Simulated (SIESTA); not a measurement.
**A self-consistent single point of AlNi3 (Pm-3m, 4 atoms in the cell) with SIESTA**

Computed with GGA PBE, numerical atomic orbitals DZP, PseudoDojo PBE standard norm-conserving potentials (rewritten from UPF to PSML) (SIESTA).

Input as run:

```
# files in the folder: Al.psml Ni.psml (PseudoDojo PBE standard)
SystemName  AlNi3
SystemLabel alni3

NumberOfAtoms                4
NumberOfSpecies              2
%block ChemicalSpeciesLabel
  1 13 Al
  2 28 Ni
%endblock ChemicalSpeciesLabel
LatticeConstant              1.0 Bohr
%block LatticeVectors
     6.668252010    0.000000000    0.000000000
     0.000000000    6.668252010    0.000000000
     0.000000000    0.000000000    6.668252010
%endblock LatticeVectors
AtomicCoordinatesFormat      Bohr
%block AtomicCoordinatesAndAtomicSpecies
     0.000000000    0.000000000    0.000000000  1
     0.000000000    3.334126005    3.334126005  2
     3.334126005    0.000000000    3.334126005  2
     3.334126005    3.334126005    0.000000000  2
%endblock AtomicCoordinatesAndAtomicSpecies

XC.functional                GGA
XC.authors                   PBE
PAO.BasisSize                DZP
PAO.EnergyShift              0.01 Ry
MeshCutoff                   300 Ry
%block kgrid.MonkhorstPack
    8   0   0  0.0
    0   8   0  0.0
    0   0   8  0.0
%endblock kgrid.MonkhorstPack
OccupationFunction           MP
OccupationMPOrder            0
ElectronicTemperature        100.0 meV
Spin                         polarized
%block DM.InitSpin
  1 +0.00
  2 +2.00
  3 +2.00
  4 +2.00
%endblock DM.InitSpin

MaxSCFIterations             150
SCF.Mixer.Method             Pulay
SCF.Mixer.Weight             0.1
SCF.Mixer.History            6
SCF.DM.Tolerance             1.0E-05
Diag.ParallelOverK           true
WriteForces                  true
Charge.Mulliken              end
```

Output, abridged:

```
reinit: Reading from file input.fdf

reinit: System Name: AlNi3
reinit: System Label: alni3

NOTE on units for spin output:
{S} is the spin magnetic moment, in units of the Bohr magneton,
assuming a g-factor for the electron spin of exactly 2.
The spin magnetic moment is then numerically equal to the charge inbalance,
in units of electrons, between the spin-up and -down channels.

coor:   Atomic-coordinates input format  =     Cartesian coordinates
coor:                                            (in Bohr units)

siesta: Atomic coordinates (Bohr) and species
siesta:      0.00000   0.00000   0.00000  1        1
siesta:      0.00000   3.33413   3.33413  2        2
siesta:      3.33413   0.00000   3.33413  2        3
siesta:      3.33413   3.33413   0.00000  2        4

siesta: System type = bulk

initatomlists: Number of atoms, orbitals, and projectors:      4    70    72

siesta: ******************** Simulation parameters ****************************
redata: Spin configuration                          = collinear
redata: Time-Reversal Symmetry                      = T
redata: Number of Atomic Species                    =        2
redata: Mesh Cutoff                                 =   300.0000 Ry
redata: Net charge of the system                    =     0.0000 |e|
redata: Min. number of SCF Iter                     =        0
redata: Max. number of SCF Iter                     =      150
redata: SCF convergence failure will abort job
redata: SCF mix quantity                            = Hamiltonian
redata: Mix DM or H after convergence               =   F
redata: Recompute H after scf cycle                 =   F
redata: Mix DM in first SCF step                    =   T
redata: No kicks to SCF
redata: DM Mixing Weight for Kicks                  =     0.5000
redata: Require Harris convergence for SCF          =   F
redata: Harris energy tolerance for SCF             =     0.000100 eV
   [... lines left out ...]
diag: Used triangular part                          = Lower
diag: Absolute tolerance                            =  0.100E-15
diag: Orthogonalization factor                      =  0.100E-05
diag: Memory factor                                 =  1.0000

superc: Internal auxiliary supercell:     5 x     5 x     5  =     125
superc: Number of atoms, orbitals, and projectors:    500   8750   9000

                        Single-point calculation

superc: Internal auxiliary supercell:     5 x     5 x     5  =     125
superc: Number of atoms, orbitals, and projectors:    500   8750   9000

outcell: Unit cell vectors (Ang):
        3.528687    0.000000    0.000000
        0.000000    3.528687    0.000000
        0.000000    0.000000    3.528687

outcell: Cell vector modules (Ang)   :    3.528687    3.528687    3.528687
outcell: Cell angles (23,13,12) (deg):     90.0000     90.0000     90.0000
outcell: Cell volume (Ang**3)        :     43.9379
new_DM -- step:     1
Initializing Density Matrix...

Attempting to read DM from file... Failed...
DM filled with atomic data (user-defined):

InitMesh: MESH = 40 x 40 x 40 = 64000
InitMesh: Mesh cutoff (required, used) =   300.000   355.137 Ry

stepf: Methfessel-Paxton step function
       Using Hermite-Gauss polynomials of order  0
        iscf     Eharris(eV)        E_KS(eV)     FreeEng(eV)     dDmax    Ef(eV) dHmax(eV)
   scf:    1   -13660.146324   -13729.977241   -13730.000125  1.256495 -1.404734 21.116294
     spin moment: {S} , |S| = {        0.0        0.0    3.16346 }     3.16346
   scf:    2   -13764.760953   -13749.609955   -13749.634489  0.202847 -2.683827 11.958157
     spin moment: {S} , |S| = {        0.0        0.0    2.47143 }     2.47143
   scf:    3   -13759.665260   -13758.227427   -13758.245293  0.215051 -4.256985  1.188155
     spin moment: {S} , |S| = {        0.0        0.0    1.62114 }     1.62114
   scf:    4   -13758.133621   -13758.274284   -13758.290545  0.023480 -4.112133  1.921268
     spin moment: {S} , |S| = {        0.0        0.0    1.42394 }     1.42394
   scf:    5   -13758.524527   -13758.516007   -13758.531181  0.107482 -4.618621  1.049630
     spin moment: {S} , |S| = {        0.0        0.0    0.81989 }     0.81989
   scf:    6   -13758.563447   -13758.544625   -13758.560351  0.037038 -4.553796  0.798001
   [... lines left out ...]
   scf:   15   -13758.597513   -13758.597526   -13758.615541  0.000145 -4.583536  0.000537
     spin moment: {S} , |S| = {        0.0        0.0    0.72881 }     0.72881
   scf:   16   -13758.597520   -13758.597523   -13758.615541  0.000026 -4.583578  0.000390
     spin moment: {S} , |S| = {        0.0        0.0    0.72869 }     0.72869
   scf:   17   -13758.597512   -13758.597518   -13758.615541  0.000037 -4.583632  0.000274
     spin moment: {S} , |S| = {        0.0        0.0    0.72850 }     0.72850
   scf:   18   -13758.597510   -13758.597514   -13758.615541  0.000015 -4.583663  0.000237
     spin moment: {S} , |S| = {        0.0        0.0    0.72839 }     0.72839
   scf:   19   -13758.597490   -13758.597502   -13758.615541  0.000060 -4.583773  0.000132
     spin moment: {S} , |S| = {        0.0        0.0    0.72804 }     0.72804
   scf:   20   -13758.597500   -13758.597501   -13758.615541  0.000006 -4.583781  0.000108
     spin moment: {S} , |S| = {        0.0        0.0    0.72802 }     0.72802
SCF Convergence by DM+H criterion
max |DM_out - DM_in|         :     0.0000056022
max |H_out - H_in|      (eV) :     0.0001083317
SCF cycle converged after 20 iterations

Using DM_out to compute the final energy and forces

siesta: E_KS(eV) =           -13758.5975

siesta: E_KS - E_eggbox =    -13758.5975

siesta: Atomic forces (eV/Ang):
     1   -0.000000   -0.000000    0.000000
     2   -0.000000   -0.000000   -0.000000
     3    0.000000   -0.000000   -0.000000
     4   -0.000000   -0.000000    0.000000
   Tot   -0.000000   -0.000000    0.000000
   Max    0.000000
   Res    0.000000    sqrt( Sum f_i^2 / 3N )
   Max    0.000000    constrained

Stress tensor Voigt[x,y,z,yz,xz,xy] (kbar):      -64.03      -64.03      -64.03       -0.00        0.00        0.00
(Free)E + p*V (eV/cell)   -13756.8596
Target enthalpy (eV/cell)   -13758.6155

siesta: Program's energy decomposition (eV):
siesta: Ebs     =     -2099.707340
siesta: Eions   =     17507.241299
siesta: Ena     =      1110.005146
siesta: Ekin    =      6494.705813
siesta: Enl     =     -2161.413777
siesta: Eso     =         0.000000
siesta: Edftu   =         0.000000
siesta: DEna    =        86.245370
siesta: DUscf   =         2.128251
siesta: DUext   =         0.000000
siesta: Ex      =     -1687.972456
siesta: Ec      =       -95.054549
siesta: Exc     =     -1783.027005
siesta: Eharris =    -13758.597500
siesta: Etot    =    -13758.597501
siesta: FreeEng =    -13758.615541

siesta: Stress tensor (static) (eV/Ang**3):
siesta:    -0.039964   -0.000000    0.000000
siesta:     0.000000   -0.039964    0.000000
siesta:     0.000000   -0.000000   -0.039964

siesta: Cell volume =         43.937912 Ang**3

siesta: Pressure (static):
siesta:                Solid            Molecule  Units
siesta:           0.00043526          0.00043526  Ry/Bohr**3
siesta:           0.03996367          0.03996367  eV/Ang**3
siesta:          64.02885385         64.02885385  kBar

mulliken: Atomic and Orbital Populations:

mulliken: Spin UP

Species: Al
Atom  Qatom  Qorb
               3s      3s      3py     3pz     3px     3py     3pz     3px
   [... lines left out ...]

mulliken: Spin DOWN

Species: Al
Atom  Qatom  Qorb
               3s      3s      3py     3pz     3px     3py     3pz     3px
               3Pdxy   3Pdyz   3Pdz2   3Pdxz   3Pdx2-y2
   1  2.149  -0.017   0.272   0.437   0.437   0.437   0.019   0.019   0.019
              0.110   0.110   0.099   0.110   0.099

Species: Ni
Atom  Qatom  Qorb
               3s      4s      4s      3py     3pz     3px     4py     4pz
               4px     3dxy    3dyz    3dz2    3dxz    3dx2-y2 3dxy    3dyz
               3dz2    3dxz    3dx2-y2
   2  8.662   0.953   0.128  -0.028   1.007   1.007   1.006   0.173   0.173
              0.161   0.814   0.899   0.911   0.814   0.932  -0.066  -0.037

             -0.067  -0.066  -0.052
   3  8.662   0.953   0.128  -0.028   1.006   1.007   1.007   0.161   0.173
              0.173   0.814   0.814   0.911   0.899   0.932  -0.066  -0.066

             -0.067  -0.037  -0.052
   4  8.662   0.953   0.128  -0.028   1.007   1.006   1.007   0.173   0.161
              0.173   0.899   0.814   0.942   0.814   0.901  -0.037  -0.066

             -0.045  -0.066  -0.074

mulliken: Qtot =       28.136

Mulliken Atomic Populations:
Atom #   charge [q] valence [e]      Sz [e]  Species
     1    -1.225928    4.225928   -0.072503  Al
     2     0.408642   17.591358    0.266842  Ni
     3     0.408642   17.591358    0.266842  Ni
     4     0.408644   17.591356    0.266842  Ni
 Total     0.000000                0.728022
```

The run converged in 20 iterations.

The starting cell comes from a database of computed structures (which also holds hypothetical and non-ambient phases and stackings), without a prior relaxation at this level. Its lattice was rescaled by a random factor within 2.5 % of one. The moments shrank to a small part of their start, which was set far too high for this weak itinerant ferromagnet. No other magnetic start was tried. Values carry the incompleteness of an atom-centred basis. With a pressure of about 6 GPa the cell is away from its equilibrium volume at this level.

Cost on one core of a shared machine: roughly 2 min.
